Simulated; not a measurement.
The reference is Cu$_{3}$N (space group Pm-3m, No. 221).

```
CELL_PARAMETERS angstrom
      3.76491     0.00000     0.00000
      0.00000     3.76491     0.00000
      0.00000     0.00000     3.76491
ATOMIC_POSITIONS crystal
  N  0.00000 0.00000 0.00000
  Cu 0.50000 0.00000 0.00000
  Cu 0.00000 0.00000 0.50000
  Cu 0.00000 0.50000 0.00000
```

The other end (x = 1) is Cu$_{3}$P in the anti-ReO3 type structure (space group Pm-3m, No. 221; a hypothetical phase, not in the database extracts checked): 20.12 Å³/atom, gap 0.39 eV; this end may not be an ambient phase.

Level of theory: DFT with PBEsol, PAW potentials and a 420 eV plane-wave cutoff, no spin-orbit coupling.

For the base:

- Band gap = zero
- Shortest interatomic distance = 3.557 bohr

One thing is altered: a fraction x = 0.5 of the N sites is given to P, ordered in a cell of 8 atoms (starting symmetry P4/mmm) and fully relaxed.

Starting cell:

```
Cu6PN
1.0
   -4.06016     0.00000     0.00000
    0.00000    -4.06016    -4.06016
    0.00000    -4.06016     4.06016
N P Cu
1 1 6
Direct
  0.00000   0.00000   0.00000
  0.00000   0.50000   0.50000
  0.50000   0.00000   0.00000
  0.50000   0.50000   0.50000
  0.00000   0.75000   0.25000
  0.00000   0.25000   0.75000
  0.00000   0.75000   0.75000
  0.00000   0.25000   0.25000
```

**Question.** Estimate the effect on the band gap, shortest interatomic distance and mixing energy.

**Answer.** The band gap goes from zero to 0.42 eV; the shortest interatomic distance decreases by 0.026 bohr (3.557 bohr → 3.531 bohr); the mixing energy comes out as +0.06 eV/atom (to 0.01 eV only: unlike meshes or grids) (against an end that may be hypothetical).

These are small ordered cells, not random alloys; other orderings at the same x differ. No phonon test of stability was made. All final runs are without spin polarisation. Gaps under 0.05 eV, about the width of the smearing, are given as zero. The zero or small gap of Cu3N can change with the level of theory.
